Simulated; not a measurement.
The reference is KNbO3 in the cubic perovskite structure (space group Pm-3m, No. 221; a = 4.0266 Å). Axes: x, y, z lie along the cube axes.

Structures relaxed with the program, PBE, PAW, cutoff 420 eV, spin-orbit coupling left out, earlier PAW set.

Base:

Simulated powder pattern, Mo Kα, λ = 0.71073 Å (kinematic, ideal powder, no thermal factors, no anomalous dispersion; the 10 strongest lines at most, above 2 %, up to 2θ = 40°):

```json
[
 {"2θ (°)": "10.13", "I/Imax (%)": "42", "hkl": "(100)"},
 {"2θ (°)": "14.34", "I/Imax (%)": "100", "hkl": "(110)"},
 {"2θ (°)": "20.33", "I/Imax (%)": "45", "hkl": "(200)"},
 {"2θ (°)": "22.76", "I/Imax (%)": "20", "hkl": "(210)"},
 {"2θ (°)": "24.97", "I/Imax (%)": "43", "hkl": "(211)"},
 {"2θ (°)": "28.91", "I/Imax (%)": "28", "hkl": "(220)"},
 {"2θ (°)": "30.71", "I/Imax (%)": "10", "hkl": "(221)"},
 {"2θ (°)": "32.41", "I/Imax (%)": "19", "hkl": "(310)"},
 {"2θ (°)": "35.60", "I/Imax (%)": "9.1", "hkl": "(222)"},
 {"2θ (°)": "38.56", "I/Imax (%)": "22", "hkl": "(321)"}
]
```

One thing is altered: strain tensor (xx, yy, zz, yz, xz, xy) = (+2.86, +1.15, −1.99, +1.13, −0.43, +0.83) %; the atoms relax in the strained cell.

Problem. Where do the lines fall after the change?

Solution. 
Simulated powder pattern, Mo Kα, λ = 0.71073 Å (kinematic, ideal powder, no thermal factors, no anomalous dispersion; the 10 strongest lines at most, above 2 %, up to 2θ = 40°):

```
2θ (°)  d (Å)  I/Imax (%)       hkl
------  -----  ----------  --------
9.85    4.141          45     (100)
10.01   4.072          43     (010)
13.94   2.928          53     (110)
14.18   2.880          51  (1 -1 0)
14.24   2.868         100  (1 0 -1)
14.36   2.844          49     (101)
14.57   2.802          47  (0 1 -1)
19.76   2.071          48     (200)
20.11   2.036          46     (020)
20.75   1.973          41     (002)
```

The indices refer to the base's conventional cell; one index is shown for lines that coincide. The space group is now P-1 (No. 2).

No phonon test of stability was made. Many cubic perovskites are stable only at high temperature; tilts and polar distortions were not tested. This is not the structure that KNbO3 has at room temperature and ambient pressure.
